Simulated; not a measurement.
Structure of liquid or glassy (it is in mid-quench) Si$_{18}$Na$_{6}$K$_{6}$O$_{42}$ (periodic cell): The frame is taken from the quench, at a set temperature of 1232 K (mean kinetic temperature of the ramp that ends there 1251 K), run with the CHGNet potential and a short-range wall. O atoms were pushed apart under 1.9 Å during the dynamics, to hinder bonds among them. The volume is set by the preparation, not predicted. It is a model cell: composition and starting density were chosen by hand, and all elements were melted together. The stretch lasted under a few ps.

```yaml
crystal:
  lattice:
    - [10.32409, 0.00000, 0.00000]
    - [0.00000, 10.32409, 0.00000]
    - [0.00000, 0.00000, 10.32409]
  atoms:
    - { symbol: Si, position: [0.28889, 0.17685, 0.50177] }
    - { symbol: Si, position: [0.75340, 0.27657, 0.08080] }
    - { symbol: Si, position: [0.03711, 0.04819, 0.46374] }
    - { symbol: Si, position: [0.59949, 0.04317, 0.96259] }
    - { symbol: Si, position: [0.81784, 0.63180, 0.63363] }
    - { symbol: Si, position: [0.94050, 0.21690, 0.27667] }
    - { symbol: Si, position: [0.08756, 0.11321, 0.01563] }
    - { symbol: Si, position: [0.53483, 0.31285, 0.90682] }
    - { symbol: Si, position: [0.40983, 0.40657, 0.64983] }
    - { symbol: Si, position: [0.14644, 0.43954, 0.27017] }
    - { symbol: Si, position: [0.60738, 0.76172, 0.45735] }
    - { symbol: Si, position: [0.75532, 0.63174, 0.22453] }
    - { symbol: Si, position: [0.69185, 0.35373, 0.66254] }
    - { symbol: Si, position: [0.02218, 0.38978, 0.96388] }
    - { symbol: Si, position: [0.41356, 0.68595, 0.68049] }
    - { symbol: Si, position: [0.93426, 0.58888, 0.35982] }
    - { symbol: Si, position: [0.22997, 0.04379, 0.24412] }
    - { symbol: Si, position: [0.50584, 0.97647, 0.22816] }
    - { symbol: Na, position: [0.03930, 0.39514, 0.60215] }
    - { symbol: Na, position: [0.61368, 0.07440, 0.48773] }
    - { symbol: Na, position: [0.07300, 0.80289, 0.78415] }
    - { symbol: Na, position: [0.23678, 0.58765, 0.87426] }
    - { symbol: Na, position: [0.40170, 0.26268, 0.13402] }
    - { symbol: Na, position: [0.83553, 0.55388, 0.91307] }
    - { symbol: K, position: [0.84448, 0.86652, 0.05583] }
    - { symbol: K, position: [0.84170, 0.03600, 0.73077] }
    - { symbol: K, position: [0.31148, 0.98696, 0.75878] }
    - { symbol: K, position: [0.50753, 0.68411, 0.05561] }
    - { symbol: K, position: [0.22165, 0.79809, 0.42566] }
    - { symbol: K, position: [0.55338, 0.39273, 0.33129] }
    - { symbol: O, position: [0.94028, 0.58441, 0.52089] }
    - { symbol: O, position: [0.10503, 0.25648, 0.94716] }
    - { symbol: O, position: [0.63939, 0.95406, 0.84821] }
    - { symbol: O, position: [0.84127, 0.49310, 0.26212] }
    - { symbol: O, position: [0.07513, 0.58124, 0.30396] }
    - { symbol: O, position: [0.13870, 0.16009, 0.53607] }
    - { symbol: O, position: [0.86868, 0.72484, 0.30268] }
    - { symbol: O, position: [0.01120, 0.14856, 0.15230] }
    - { symbol: O, position: [0.11548, 0.99306, 0.33997] }
    - { symbol: O, position: [0.73597, 0.66134, 0.08078] }
    - { symbol: O, position: [0.29820, 0.31465, 0.57832] }
    - { symbol: O, position: [0.45812, 0.76408, 0.51938] }
    - { symbol: O, position: [0.73431, 0.23231, 0.58486] }
    - { symbol: O, position: [0.74073, 0.50296, 0.65340] }
    - { symbol: O, position: [0.72109, 0.13567, 0.03315] }
    - { symbol: O, position: [0.50593, 0.12273, 0.27366] }
    - { symbol: O, position: [0.22540, 0.08835, 0.09346] }
    - { symbol: O, position: [0.51464, 0.68718, 0.79520] }
    - { symbol: O, position: [0.87128, 0.69509, 0.76326] }
    - { symbol: O, position: [0.54256, 0.37971, 0.59272] }
    - { symbol: O, position: [0.59309, 0.90805, 0.34820] }
    - { symbol: O, position: [0.87413, 0.34272, 0.98626] }
    - { symbol: O, position: [0.09327, 0.43957, 0.10744] }
    - { symbol: O, position: [0.29661, 0.41994, 0.28948] }
    - { symbol: O, position: [0.49292, 0.17111, 0.94782] }
    - { symbol: O, position: [0.79545, 0.25132, 0.23376] }
    - { symbol: O, position: [0.91714, 0.11870, 0.38829] }
    - { symbol: O, position: [0.03844, 0.47981, 0.83689] }
    - { symbol: O, position: [0.72578, 0.75052, 0.56497] }
    - { symbol: O, position: [0.66569, 0.32992, 0.82327] }
    - { symbol: O, position: [0.03034, 0.01458, 0.91495] }
    - { symbol: O, position: [0.59698, 0.36155, 0.07469] }
    - { symbol: O, position: [0.41939, 0.38717, 0.81134] }
    - { symbol: O, position: [0.40236, 0.08917, 0.56813] }
    - { symbol: O, position: [0.54685, 0.93668, 0.07741] }
    - { symbol: O, position: [0.34663, 0.55698, 0.62769] }
    - { symbol: O, position: [0.64017, 0.64143, 0.33976] }
    - { symbol: O, position: [0.26952, 0.16701, 0.34365] }
    - { symbol: O, position: [0.03238, 0.33435, 0.33970] }
    - { symbol: O, position: [0.01047, 0.93957, 0.57847] }
    - { symbol: O, position: [0.29643, 0.77450, 0.72904] }
    - { symbol: O, position: [0.34858, 0.92297, 0.23145] }
```

Computed with PBE, scalar-relativistic without spin-orbit coupling (plane waves to 420 eV, PAW). Sampling: the zone centre alone; Fermi-Dirac width 0.1 eV; no spin polarisation.

What static pressure (without the ions' kinetic part) does the frame have on this sampling and cutoff?

0.81 GPa

Give the DFT forces beside those of the CHGNet potential, and the mean absolute difference of the components.


```csv
atom,Fx,Fy,Fz,Fx CHGNet,Fy CHGNet,Fz CHGNet
Si1,2.44,-1.59,0.74,2.28,-1.31,0.41
Si2,0.04,1.74,0.35,0.03,2.27,0.40
Si3,0.43,-1.13,4.64,0.37,-0.80,4.39
Si4,0.59,-0.17,1.04,0.49,0.01,0.88
Si5,1.91,3.85,-0.11,1.84,3.42,-0.47
Si6,1.68,1.74,-1.27,1.85,1.89,-1.49
Si7,-0.58,1.95,-0.46,-0.46,1.96,-0.28
Si8,0.73,2.42,-0.82,0.30,2.63,-0.28
Si9,-5.17,0.86,0.57,-4.85,0.58,0.45
Si10,-1.71,-0.97,-2.68,-1.62,-0.63,-2.68
Si11,-0.96,0.76,-2.24,-0.69,0.71,-2.18
Si12,1.35,-0.27,3.55,1.23,-0.34,3.40
Si13,-2.37,-0.05,-0.48,-1.86,-0.19,-0.39
Si14,3.56,-0.49,1.27,3.37,-0.20,1.47
Si15,1.21,3.86,0.46,1.19,3.79,-0.38
Si16,-1.25,0.50,0.60,-0.87,0.55,0.40
Si17,3.06,0.40,2.30,2.94,0.07,1.72
Si18,-0.87,0.70,2.13,-0.86,0.16,1.95
Na19,0.45,-0.37,0.20,0.37,-0.35,0.13
Na20,-0.44,0.54,0.01,-0.33,0.46,0.00
Na21,-0.51,0.43,-0.85,-0.46,0.32,-0.55
Na22,0.02,-0.35,-0.46,-0.04,-0.37,-0.21
Na23,-0.91,-0.35,1.01,-0.91,-0.22,0.85
Na24,-0.87,0.54,-0.26,-0.63,0.39,-0.07
K25,0.36,0.94,-0.30,0.34,0.77,-0.25
K26,0.07,-0.09,0.00,0.05,-0.02,-0.08
K27,0.20,1.66,0.61,0.14,1.62,0.68
K28,-0.75,0.22,-0.82,-0.78,0.17,-0.55
K29,0.20,-1.00,0.74,0.11,-0.86,0.50
K30,-0.02,-0.33,0.55,0.06,-0.19,0.50
O31,-1.35,0.12,-0.19,-1.40,0.11,-0.04
O32,0.56,-0.99,-0.83,0.68,-1.01,-0.85
O33,0.04,1.02,-0.17,0.16,1.06,-0.19
O34,-1.13,1.69,0.79,-1.22,1.47,0.89
O35,3.15,-0.07,0.51,3.09,-0.06,0.65
O36,-3.65,-1.63,0.33,-3.71,-1.78,0.35
O37,-0.07,-0.09,-0.38,-0.08,-0.10,-0.29
O38,-1.37,-0.08,0.45,-1.35,-0.21,0.48
O39,0.43,-2.06,-2.29,0.27,-1.92,-1.90
O40,-0.43,-0.36,-1.40,-0.48,-0.25,-1.71
O41,1.05,2.96,0.95,1.04,2.92,1.06
O42,1.91,-1.45,0.99,1.60,-1.56,1.26
O43,1.59,-0.14,0.34,1.35,-0.23,0.23
O44,-0.33,-2.28,0.27,-0.41,-2.08,0.30
O45,-0.81,-2.50,-1.56,-0.99,-2.75,-1.60
O46,0.79,0.58,-1.30,0.71,0.80,-1.20
O47,0.71,-0.63,-0.41,0.74,-0.55,-0.35
O48,0.58,-1.45,-0.18,0.49,-1.39,-0.19
O49,0.53,-0.08,-0.68,0.57,0.06,-0.44
O50,3.58,-0.27,-1.01,3.23,-0.17,-1.01
O51,0.78,-3.18,1.11,0.74,-3.06,0.96
O52,-3.14,-0.28,1.74,-3.21,-0.23,1.72
O53,0.03,0.28,-0.53,-0.17,0.11,-0.66
O54,-0.51,0.68,-0.50,-0.56,0.55,-0.32
O55,-0.93,-1.89,-0.37,-0.78,-2.26,-0.24
O56,-1.47,1.31,-1.54,-1.42,1.32,-1.40
O57,-0.64,-1.64,2.43,-0.58,-1.82,2.43
O58,0.03,-0.19,1.33,0.17,-0.18,1.09
O59,-0.87,-0.35,-1.37,-0.73,-0.43,-1.30
O60,0.36,0.01,-0.73,0.43,0.08,-0.68
O61,0.23,-1.25,0.53,0.16,-1.17,0.35
O62,1.14,-0.60,-2.66,1.49,-0.79,-2.59
O63,0.59,-0.93,2.35,0.45,-0.70,1.88
O64,-1.10,0.62,-1.41,-0.94,0.49,-1.31
O65,0.49,1.09,0.28,0.44,1.19,0.38
O66,0.12,-3.88,-0.45,0.21,-3.65,-0.33
O67,-1.30,0.71,0.18,-1.43,0.90,0.42
O68,0.77,-0.42,-2.20,0.94,-0.35,-1.94
O69,0.83,0.57,-0.65,0.73,0.34,-0.61
O70,0.33,1.39,-2.26,0.48,1.34,-2.15
O71,-2.33,-1.10,-0.08,-2.17,-1.18,-0.06
O72,-1.07,0.81,0.57,-1.14,0.85,0.64
```
(forces in eV/Å)
Mean absolute difference 0.140 eV/Å against an r.m.s. DFT component of 1.41 eV/Å.
